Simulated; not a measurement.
Here is the system:

End structure of the (100) surface of rock-salt VN (a high-symmetry phase, unstable at 0 K and held by its symmetry) in its 1x1 cell (cut with top plane N + V, bottom plane N + V), outermost plane spacing 2.06 Å in the ideal cut:

```yaml
crystal:
  lattice:
    - [2.91107, 0.00000, 0.00000]
    - [0.00000, 2.91107, 0.00000]
    - [0.00000, 0.00000, 26.50000]
  atoms:
    - { symbol: N, position: [0.00000, 0.00000, 0.29952] }
    - { symbol: V, position: [0.50000, 0.50000, 0.30977] }
    - { symbol: N, position: [0.50000, 0.50000, 0.38273] }
    - { symbol: V, position: [0.00000, 0.00000, 0.37912] }
    - { symbol: N, position: [0.00000, 0.00000, 0.45898] }
    - { symbol: V, position: [0.50000, 0.50000, 0.46476] }
    - { symbol: N, position: [0.50000, 0.50000, 0.54102] }
    - { symbol: V, position: [0.00000, 0.00000, 0.53524] }
    - { symbol: N, position: [0.00000, 0.00000, 0.61727] }
    - { symbol: V, position: [0.50000, 0.50000, 0.62088] }
    - { symbol: N, position: [0.50000, 0.50000, 0.70048] }
    - { symbol: V, position: [0.00000, 0.00000, 0.69023] }
```

Model: 12-atom slab, N6V6, 10.3 Å thick at the start (thin: gaps and levels are the slab's own), 13x13x1 mesh, Fermi-Dirac 0.1 eV, dipole correction, single point; on the structure that PBE left under its start's symmetry; no spin, no spin-orbit, no U.

Task: What work function of the top face does r2SCAN, at the PBE geometry give?

Result: 3.78 eV

Task: What is the computed surface energy (mean of both faces) (r2SCAN, at the PBE geometry)?

Result: 0.93 J/m²
